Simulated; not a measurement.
## A computed series for BAs: point defects

Consider an 8-atom supercell of BAs in the zinc blende structure (space group F-43m, No. 216) at its relaxed geometry.

```
BAs
1.0
   -4.80934     0.00000     0.00000
    0.00000     0.00000     4.80934
    0.00000     4.80934     0.00000
As B
4 4
Direct
  0.25000   0.75000   0.75000
  0.75000   0.75000   0.25000
  0.75000   0.25000   0.75000
  0.25000   0.25000   0.25000
  0.00000   0.00000   0.00000
  0.50000   0.00000   0.50000
  0.50000   0.50000   0.00000
  0.00000   0.50000   0.50000
```

One neutral defect a cell, atoms relaxed at fixed cell.

Method: PBE (plane waves to 420 eV, PAW, no spin-orbit coupling).

```csv
variant,pressure,largest displacement of a host atom from its site in the perfect cell
perfect supercell,0.0 GPa,–
"As interstitial (started 1.96 Å from the nearest host atom), symmetric start",34.7 GPa,0.42 Å
"Si on a B site, symmetric start",17.4 GPa,0.16 Å
Li interstitial (started 1.96 Å from the nearest host atom),10.0 GPa,0.10 Å
H interstitial (started 2.08 Å from the nearest host atom),3.3 GPa,0.00 Å
```

The magnetic state is the one reached from the starting moments; the real material's order can differ, and small cells can't hold many antiferromagnetic ones. The cell is small, so the values are those of an ordered compound at a high defect concentration; dilute-limit values will differ. A case with no gap was solved on a k-mesh chosen for an insulator, which is coarse for it. Defects with a symmetric start kept the site's symmetry and may sit on a saddle; the others started slightly shaken. Starting moments died away, wholly or in part, for As interstitial (started 1.96 Å from the nearest host atom), Si on a B site and Li interstitial (started 1.96 Å from the nearest host atom); another magnetic solution may exist.

The program is a first-principles code.
